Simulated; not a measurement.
Rocksalt MgSe under load (space group Immm once strained), PBEsol with spin-orbit coupling, rigid bands. Condition of this run: uniaxial stress along [110] of -2 GPa (compression positive) (the target of the relaxation). Band gap 1.49 eV, N_c = 5.01e18 cm⁻³ and N_v = 1.62e19 cm⁻³ at 300 K, conductivity masses along y (a = (0.03, 2.75, 2.71) Å; b = (2.75, 0.03, 2.71) Å; c = (2.78, 2.78, 0.00) Å) of 0.257 mₑ (electrons) and 0.491 mₑ (holes). Take k_BT = 0.02585 eV.

Q: A film of it is 5 nm thick, with its normal along y. Estimate the confinement energies in an infinite well.

A: ħ²π²/(2m t²) = 0.376 eV·nm²/(m/mₑ × t²) gives 58.5 meV for electrons and 30.6 meV for holes, so the gap would widen to about 1.58 eV. Finite barriers and nonparabolic bands lower this, and among valleys or bands that start at the same energy (the load splits some of them here) the heaviest mass along the normal sets the lowest level, not this average.

Q: What built-in voltage has an abrupt junction with N_A = 1e16 and N_D = 1e18 cm⁻³, all dopants ionised?

A: V_bi = E_g/e − (k_BT/e) ln(N_c N_v/(N_A N_D)) = 1.49 − 0.02585 × 9.00 = 1.26 V, for the computed gap.

Q: Find the intrinsic carrier density and the intrinsic Fermi level.

A: n_i = √(N_c N_v) exp(−E_g/2k_BT) = 9.01e18 × exp(−28.82) = 2.7e6 cm⁻³. The level lies (k_BT/2) ln(N_v/N_c) = 15 meV from mid-gap (positive towards the conduction band). Each 0.1 eV added to the gap lowers n_i by a factor of 6.9.

Rigid bands with the computed gap; masses take one relaxation time for all states.
